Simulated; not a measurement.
Start from GeSe in the rock salt structure (space group Fm-3m, No. 225; a cell from a computed database, its experimental status unchecked).

```xyz
2
Lattice="0.0000 2.7805 2.7805 2.7805 0.0000 2.7805 2.7805 2.7805 0.0000" Properties=species:S:1:pos:R:3 pbc="T T T"
Ge     0.0000     0.0000     0.0000
Se     2.7805     2.7805     2.7805
```

Calculations: PBEsol/PAW, no spin-orbit coupling, Γ-centred 24×24×24 k-mesh. Band edges and gaps are read at the mesh points only; the true extrema can lie between them, near L, and the true gap can be somewhat smaller.

Base values:

| Quantity | Result |
|---|---|
| Gap character | indirect, L → k = (0, 0.042, -0.458) in the run's primitive reciprocal basis |
| Gap between the host's bands | 0.15 eV |

Modification: 0.129 holes added to each cell, a density of 3.0×10^21 cm⁻³, with a uniform compensating background at fixed cell and a 300 K Fermi–Dirac width.

**Question.** Predict the new Fermi level from band edge, gap character and gap between the host's bands.

**Answer.** The Fermi level relative to the doped band's edge (positive inside the band; to 0.05 eV) amounts to +0.60 eV; the gap character remains indirect, L → k = (0, 0.042, -0.458) in the run's primitive reciprocal basis; the gap between the host's bands stays 0.15 eV.

Charged cell with a jellium background: band edges are those of the host's band count, energies are not comparable with the neutral cell, and many-body gap narrowing is missing. Stability against distortions was not tested. The zero or small gap of GeSe can change with the level of theory.
